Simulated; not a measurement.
Consider PbTiO$_{3}$ in the cubic perovskite structure (space group Pm-3m, No. 221).

```xyz
5
Lattice="3.9350 0.0000 0.0000 0.0000 3.9350 0.0000 0.0000 0.0000 3.9350" Properties=species:S:1:pos:R:3 pbc="T T T"
Pb     0.0000     0.0000     0.0000
Ti     1.9675     1.9675     1.9675
O      0.0000     1.9675     1.9675
O      1.9675     1.9675     0.0000
O      1.9675     0.0000     1.9675
```

Cartesian axes are those of the cell as printed.

All numbers come from r2SCAN (PAW; 500 eV plane waves; scalar-relativistic without spin-orbit coupling).

Strains are applied to the cell and any free atomic positions relax; under biaxial strain the out-of-plane vector relaxes too.

One change was made to it. Results:

The volume per atom increases by 0.18 Å³ to 12.37 Å³; the band gap drops by 0.08 eV to 1.84 eV.

Q: Which change produced these results?
(A) biaxial strain +1.24 %, plane normal [001], relaxed out of plane
(B) uniaxial strain ε_yy = −0.35 %
(C) isotropic strain −0.68 %
(D) isotropic strain +0.43 %
(E) isotropic strain +1.20 %

A: A, biaxial strain +1.24 %, plane normal [001], relaxed out of plane. For comparison, the band gap in the other runs: isotropic strain +0.43 % gives 1.93 eV; isotropic strain −0.68 % gives 1.89 eV; uniaxial strain ε_yy = −0.35 % gives 1.90 eV; isotropic strain +1.20 % gives 1.96 eV.

Spin-orbit coupling, missing from the scalar runs, can matter with Pb. Whether these cells are dynamically stable was not tested. The final runs are not spin-polarised. Many cubic perovskites are stable only at high temperature; tilts and polar distortions were not tested. This is not the structure that PbTiO3 has at room temperature and ambient pressure.
